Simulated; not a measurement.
Effect of biaxial strain +3.00 %, plane normal [001], relaxed out of plane on SiC

The reference is SiC in the wurtzite structure (space group P6_3mc, No. 186; a = 3.076 Å, c = 5.048 Å). Axes: x lies along a and z along c of the hexagonal cell.

Now apply this change: biaxial strain +3.00 %, plane normal [001], relaxed out of plane (Cartesian); in-plane vectors clamped, the third vector and the atoms free.

All numbers come from Kohn–Sham DFT with the PBEsol functional, run with PAW and 420 eV plane waves, no SOC. Settings: 12×12×7 k-points, 0.05 eV Fermi–Dirac smearing.

The volume per atom increases by 0.565 Å³, from 10.34 Å³ to 10.91 Å³ and the space group stays P6_3mc (No. 186). The shortest interatomic distance grows by 2.04 pm (188.3 pm → 190.4 pm) and the pressure (mean of the normal stresses, compression positive) goes from zero to -106.2 kbar. The band gap goes up by 0.075 eV (2.12 eV → 2.20 eV) and the gap character goes from indirect, Γ → K to indirect, Γ → M. The smallest direct gap drops by 0.40 eV (3.86 eV → 3.46 eV) and the width of the top valence band falls by 0.23 eV to 3.70 eV. The hole mass comes out as 0.22 mₑ out of plane, 2.6 mₑ in plane (at Γ) and the valence-band top at Γ (three highest levels, from the VBM) becomes 0.00, -0.17, -0.17 eV (base: 0.00, 0.00, -0.11 eV). The valley order (the lowest conduction-band minima on the path, energy above the VBM, named in the base's zone) comes out as M (0, 1/2, 0) 2.20 eV; K (-1/3, -1/3, 0) 2.28 eV; Γ 3.65 eV and the out-of-plane strain amounts to -0.59 %. The ratio −ε⊥/ε∥ comes out as 0.20 and the mean in-plane stress (compression positive) comes out as -15.9 GPa.

Final structure (turned so that z lies along the plane normal):

```xyz
4
Lattice="3.1682 0.0000 0.0000 1.5841 2.7438 0.0000 0.0000 0.0000 5.0180" Properties=species:S:1:pos:R:3 pbc="T T T"
Si     1.5841     0.9146     5.0070
Si     3.1682     1.8292     2.4980
C      1.5841     0.9146     1.8927
C      3.1682     1.8292     4.4017
```

Masses are band curvatures over ±0.01 Å⁻¹ around the edge. Stability against distortions was not tested.
